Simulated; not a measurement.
(Si)7/(MgS)7 zinc blende (110) superlattice on Si (MgS held in this type, which need not be the stable form), space group Pmm2.

```
CELL_PARAMETERS angstrom
      3.86904     0.00000     0.00000
      0.00000     5.46735     0.00000
      0.00000     0.00000    28.25737
ATOMIC_POSITIONS crystal
  Si 0.00000 0.97483 0.00425
  Si 0.50000 0.21724 0.00132
  Si 0.50000 0.44974 0.07104
  Si 0.00000 0.69766 0.06915
  Si 0.00000 0.95225 0.13792
  Si 0.50000 0.20172 0.13898
  Si 0.50000 0.45165 0.20689
  Si 0.00000 0.70142 0.20689
  Si 0.00000 0.95225 0.27587
  Si 0.50000 0.20172 0.27480
  Si 0.50000 0.44974 0.34274
  Si 0.00000 0.69766 0.34463
  Si 0.00000 0.97483 0.40953
  Si 0.50000 0.21724 0.41247
  Mg 0.50000 0.51395 0.48305
  S  0.00000 0.79351 0.48261
  Mg 0.00000 0.04168 0.55753
  S  0.50000 0.30655 0.56007
  Mg 0.50000 0.54189 0.63336
  S  0.00000 0.80902 0.63216
  Mg 0.00000 0.03986 0.70689
  S  0.50000 0.30702 0.70689
  Mg 0.50000 0.54189 0.78042
  S  0.00000 0.80902 0.78162
  Mg 0.00000 0.04168 0.85626
  S  0.50000 0.30655 0.85372
  Mg 0.50000 0.51395 0.93073
  S  0.00000 0.79351 0.93117
```

The numbers are results of PBE (plane waves to 420 eV, PAW), not measurements. Spin–orbit coupling is left out; PBE gaps are too small against experiment. Its k-point mesh 6×5×1, Fermi–Dirac width 0.01 eV.

List the levels next to the gap at Γ of this cell's own (folded) zone, from the top of the valence band (the table ends after a fixed count of bands, which can cut a degenerate set).


| band | E − E_v (eV) |
|---|---|
| v4 | -0.368 |
| v3 | -0.220 |
| v2 | -0.111 |
| v1 | 0.000 |
| c1 | 0.835 |
| c2 | 1.007 |
| c3 | 1.121 |
| c4 | 1.518 |
